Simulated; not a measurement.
Base system: CuI in the wurtzite structure (space group P6_3mc, No. 186).

```cif
data_Cu2I2
_chemical_formula_sum 'Cu2 I2'
_space_group_name_H-M_alt 'P63mc'
_space_group_IT_number 186
_space_group_name_Hall 'P 6c -2c'
_cell_length_a 4.18699
_cell_length_b 4.18699
_cell_length_c 6.89779
_cell_angle_alpha 90.000
_cell_angle_beta 90.000
_cell_angle_gamma 120.000
loop_
_atom_site_label
_atom_site_type_symbol
_atom_site_symmetry_multiplicity
_atom_site_Wyckoff_symbol
_atom_site_fract_x
_atom_site_fract_y
_atom_site_fract_z
_atom_site_occupancy
Cu1 Cu 2 b 0.33333 0.66667 0.37373 1
I1 I 2 b 0.33333 0.66667 0.00127 1
```

Method: PBEsol, without spin-orbit coupling.

Its conduction minimum is a single valley at Γ with mass 0.14 mₑ.

Now apply this change: 0.733 electrons added to each cell, a density of 7.0×10^21 cm⁻³, with a uniform compensating background at fixed cell and a 300 K Fermi–Dirac width.

Problem. Where would a parabolic band put the Fermi level, and where does the calculation put it?

Solution. k_F = (3π²n)^(1/3) = 0.592 Å⁻¹, so ħ²k_F²/2m is over 9 eV above the band edge at zero temperature. The calculation gives 1.45 eV (to 0.05 eV): the band is strongly non-parabolic or higher valleys fill at this density.

Charged cell with a jellium background: band edges are those of the host's band count, energies are not comparable with the neutral cell, and many-body gap narrowing is missing. Spin-orbit coupling, missing from the scalar runs, can matter with I. The levels and masses belong to the bands next to the band gap. Masses are band curvatures over ±0.01 Å⁻¹ around the edge. Stability against distortions was not tested. All final runs are without spin polarisation. This is not the structure that CuI has at room temperature and ambient pressure.
